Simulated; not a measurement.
**A computed series for ScCuO2: pressure series**

Start from ScCuO2 (space group P6_3/mmc, No. 194; a = 3.203 Å, c = 11.284 Å).

Cell and atoms are relaxed at each pressure.

All numbers come from PBEsol (PAW, no spin-orbit coupling).

```json
[
 {"pressure (GPa)": "-2", "volume per atom (Å³/atom)": "12.715"},
 {"pressure (GPa)": "-1", "volume per atom (Å³/atom)": "?"},
 {"pressure (GPa)": "0", "volume per atom (Å³/atom)": "12.531"},
 {"pressure (GPa)": "0.9", "volume per atom (Å³/atom)": "12.452"},
 {"pressure (GPa)": "2.1", "volume per atom (Å³/atom)": "12.351"},
 {"pressure (GPa)": "4.5", "volume per atom (Å³/atom)": "12.160"},
 {"pressure (GPa)": "9", "volume per atom (Å³/atom)": "11.836"},
 {"pressure (GPa)": "15", "volume per atom (Å³/atom)": "11.459"},
 {"pressure (GPa)": "30", "volume per atom (Å³/atom)": "10.706"}
]
```

Q: Fit the third-order Birch–Murnaghan form P(V) = (3B₀/2)[(V₀/V)^(7/3) − (V₀/V)^(5/3)]·[1 + (3/4)(B₀′ − 4)((V₀/V)^(2/3) − 1)] (squares taken in P) to the rows shown and predict the withheld row.

A: Least squares on the printed values gives V₀ = 12.531 Å³/atom, B₀ = 142 GPa, B₀′ = 3.8; this predicts 12.621 Å³/atom, and the run gives 12.621 Å³/atom, in agreement.

Load acts through the strain it causes; cell and atoms are relaxed under it. Whether these cells are dynamically stable was not tested. No other phases were tried under pressure. No Hubbard U is applied. All final runs are without spin polarisation.
